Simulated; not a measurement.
A 48-atom cell of Te on the S site in monolayer 1H MoS2, charge 0, off equilibrium (a step of a relaxation). Level of theory: PBE, PAW (plane waves to 420 eV). 3×3×1 Γ-centred k-points, no spin polarisation. The relaxation began from host sites, with small random moves.

```
48
Lattice="12.739 0.000 0.000 -6.369 11.032 0.000 0.000 0.000 20.000" Properties=species:S:1:pos:R:3 pbc="T T T"
Mo    -0.009     1.865     9.947
Te     1.610     0.944    11.742
S      1.627     0.935     8.400
Mo    -1.597     4.598     9.991
S     -0.030     3.664    11.536
S      0.004     3.692     8.423
Mo    -3.187     7.347     9.992
S     -1.591     6.438    11.557
S     -1.585     6.438     8.437
Mo    -4.741    10.086     9.943
S     -3.156     9.157    11.547
S     -3.170     9.187     8.421
Mo     3.211     1.875     9.960
S      4.740     0.926    11.545
S      4.787     0.916     8.437
Mo     1.621     4.617     9.992
S      3.232     3.683    11.560
S      3.185     3.686     8.432
Mo     0.004     7.359    10.001
S      1.601     6.437    11.565
S      1.595     6.438     8.430
Mo    -1.577    10.078    10.002
S      0.006     9.189    11.570
S      0.006     9.197     8.434
Mo     6.371     1.836    10.004
S      7.967     0.921    11.560
S      7.956     0.918     8.436
Mo     4.781     4.592     9.999
S      6.370     3.673    11.570
S      6.372     3.671     8.443
Mo     3.189     7.358    10.002
S      4.778     6.431    11.559
S      4.770     6.434     8.433
Mo     1.592    10.117     9.999
S      3.188     9.194    11.557
S      3.189     9.198     8.441
Mo     9.560     1.836    10.000
S     11.186     0.925    11.586
S     11.141     0.919     8.436
Mo     7.958     4.595    10.004
S      9.561     3.678    11.562
S      9.554     3.676     8.443
Mo     6.366     7.348     9.994
S      7.962     6.441    11.567
S      7.959     6.436     8.442
Mo     4.770    10.148     9.992
S      6.359     9.197    11.516
S      6.364     9.188     8.430
```

Which atoms (counted from 1) feel the largest forces, and how much energy is released by the end of this relaxation?


```tsv
atom	Fx	Fy	Fz	size (eV/Å)
Te2	-0.14	-0.32	2.78	2.80
Mo13	0.72	0.17	-0.58	0.94
Mo1	-0.71	-0.02	-0.33	0.79
Mo16	-0.54	-0.36	0.27	0.71
Mo10	-0.41	-0.54	-0.05	0.69
Mo22	-0.16	0.64	-0.17	0.68
```
Relaxation lowers the energy by 0.44 eV.
